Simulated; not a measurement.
Response to strain in GaN

Start from GaN in the zinc blende structure (space group F-43m, No. 216).

```
GaN
1.0
    0.00000     2.24904     2.24904
    2.24904     0.00000     2.24904
    2.24904     2.24904     0.00000
Ga N
1 1
Cartesian
  0.00000   0.00000   0.00000
  1.12452   1.12452   1.12452
```

Cartesian axes are those of the cell as printed.

Strains are applied to the cell and any free atomic positions relax.

Method: DFT with PBEsol, PAW potentials and a 420 eV plane-wave cutoff, spin-orbit coupling left out.

Notes on the quantities. energy relative to the base: free energy F.

```json
[
 {"uniaxial strain ε_zz (%)": "-3", "energy relative to the base (meV/atom)": "8.8"},
 {"uniaxial strain ε_zz (%)": "-2.5", "energy relative to the base (meV/atom)": "?"},
 {"uniaxial strain ε_zz (%)": "-2", "energy relative to the base (meV/atom)": "3.9"},
 {"uniaxial strain ε_zz (%)": "-1.5", "energy relative to the base (meV/atom)": "2.2"},
 {"uniaxial strain ε_zz (%)": "-1", "energy relative to the base (meV/atom)": "1.0"},
 {"uniaxial strain ε_zz (%)": "-0.5", "energy relative to the base (meV/atom)": "0.2"},
 {"uniaxial strain ε_zz (%)": "0", "energy relative to the base (meV/atom)": "0.0"}
]
```

Fit ΔE = Aε² + Bε³ (ε in %) to the rows shown and predict the withheld row.

Least squares on the printed values gives A = 0.975 and B = -0.00077 meV/atom (largest residual 0.0 meV/atom); this predicts 6.1 meV/atom, and the run gives 6.1 meV/atom, in agreement.

No phonon test of stability was made. This is not the structure that GaN has at room temperature and ambient pressure.
